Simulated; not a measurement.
## Effect of Ru on a Se site, symmetric start (arrangement B) on CdSe

The parent structure is a 16-atom supercell of CdSe in the zinc blende structure (space group F-43m, No. 216; a = 6.196 Å) at its relaxed geometry.

Now apply this change: one Se atom is replaced by Ru, atoms relaxed at fixed cell.

The values are results of PBE (plane waves to 420 eV, PAW, no spin-orbit coupling), not measurements. Γ-centred 4×4×4 mesh, Fermi–Dirac width 0.01 eV.

- Pressure: 0.5 GPa (base 0.0 GPa)
- Energy gained by relaxation: 0.01 eV
- Largest displacement of a host atom from its site in the perfect cell: 0.03 Å
- Mean distance from the defect site to its nearest host atoms: 2.71 Å (base 2.68 Å)

The magnetic state is the one reached from the starting moments; the real material's order can differ, and small cells can't hold many antiferromagnetic ones. The cell is small, so the values are those of an ordered compound at a high defect concentration; dilute-limit values will differ. The defect started on the symmetric site and kept its symmetry, so it may sit on a saddle. The defect cell is spin-polarised and ends with 2.0 μB.

The program is an electronic-structure code.
